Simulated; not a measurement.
**Rh, response to strain**

Start from Rh in the fcc (Cu type) structure (space group Fm-3m, No. 225; relaxed with 0.1 eV smearing).

```yaml
crystal:
  lattice:
    - [0.00000, 1.91600, 1.91600]
    - [1.91600, 0.00000, 1.91600]
    - [1.91600, 1.91600, 0.00000]
  atoms:
    - { symbol: Rh, position: [0.00000, 0.00000, 0.00000] }
```

Cartesian axes are those of the cell as printed.

Strains are applied to the cell and any free atomic positions relax; under stress the whole cell relaxes.

Levels (PAW): PBE (420 eV, no spin-orbit coupling); PBEsol (420 eV, no spin-orbit coupling).

The base cell above is that of PBE; each level relaxes its own structures.

Notes on the quantities. energy relative to the base: free energy F.

```tsv
case	energy relative to the base, PBE	energy relative to the base, PBEsol
isotropic strain −2.08 %	+48 meV/atom	+53 meV/atom
uniaxial strain ε_zz = +2.20 %	+8.2 meV/atom	+9.1 meV/atom
strain tensor (xx, yy, zz, yz, xz, xy) = (−0.63, −1.70, +0.54, +0.52, +2.07, −0.55) %	+22 meV/atom	+24 meV/atom
strain tensor (xx, yy, zz, yz, xz, xy) = (−0.03, +0.05, +1.14, +0.60, +0.99, −0.19) %	+6.4 meV/atom	+7.0 meV/atom
uniaxial stress, 0.5 GPa compression along z	0.0 meV/atom	0.0 meV/atom
```

The two levels differ by at most about 5.0 meV/atom. They put the cases in the same order.

Stability under load was not tested beyond the relaxation. All final runs are without spin polarisation. Rh lies near a magnetic instability that expansion can trigger; it was not tested.
